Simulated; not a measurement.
A bare Pd wire along [100], 13 atoms a period, stretched and compressed along its axis from its relaxed period of 2.747 Å, atoms relaxed at each length.

Calculation: PBE (plane waves to 420 eV, PAW). Mesh 1×1×16. No spin polarisation, so a magnetic state wasn't tested. Isolated but for its images some 11 Å away. An idealised model, cut from the bulk lattice. Symmetry and one short period hold its shape; lower forms weren't sought. Buckling under compression is shut out by symmetry and the short period. Energies are free energies at a Fermi–Dirac width of 0.05 eV, from the unstrained cell.

```tsv
strain (%)	energy (meV a period)	axial force (nN)
-3.0	+95	-4.05
-1.5	+22	-1.79
0.0	0	-0.01
+1.5	+17	+1.27
+3.0	+64	+2.23
+6.0	+220	+3.62
```

The slope of the force at zero strain is 100 nN.
